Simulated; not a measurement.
Consider the following.

```yaml
crystal:
  lattice:
    - [0.00000, 3.33244, 3.33244]
    - [3.33244, 0.00000, 3.33244]
    - [3.33244, 3.33244, 0.00000]
  atoms:
    - { symbol: Sn, position: [0.00000, 0.00000, 0.00000] }
    - { symbol: Sn, position: [0.25000, 0.25000, 0.25000] }
```

All values below come from PBEsol, rigid bands (plane waves, PAW, scalar-relativistic). Condition of this run: hydrostatic pressure -2 GPa (the target of the relaxation). Cell: cell and atoms relaxed with PBEsol, then loaded as said.

Problem. Is this a good metal at this level?

Solution. No. No gap is resolved, and few carriers conduct, as in a semimetal or a zero-gap semiconductor. N(E_F) = 0.189 states/eV a cell at 300 K and the Drude plasma energy along the best axis is 1.48 eV, against 9 to 13 eV for Cu, Ag and Al at such levels.

Spin-orbit coupling is left out; it can open or close a small gap.
